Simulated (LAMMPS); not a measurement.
Symmetric tilt boundaries about [001] in C (diamond structure) at 0 K, each the lowest of many starting structures. The (530) boundary had the fewest starts (20), in a cell one lattice constant long along the tilt axis, and its best structure keeps some three- and five-coordinated atoms, while the others are fully four-coordinated. Its energy is thus an upper bound, and a better structure may exist.

Level of theory: classical force field (static), pair style tersoff, file SiC_1994.tersoff (LAMMPS).

```tsv
rotation (°)	energy	Σ	excess volume	plane
22.6	5.52 J/m²	13	0.09 Å	(510)
28.1	5.31 J/m²	17	0.09 Å	(410)
36.9	4.34 J/m²	5	0.16 Å	(310)
53.1	4.43 J/m²	5	0.09 Å	(210)
61.9	6.39 J/m²	17	0.23 Å	(530)
```
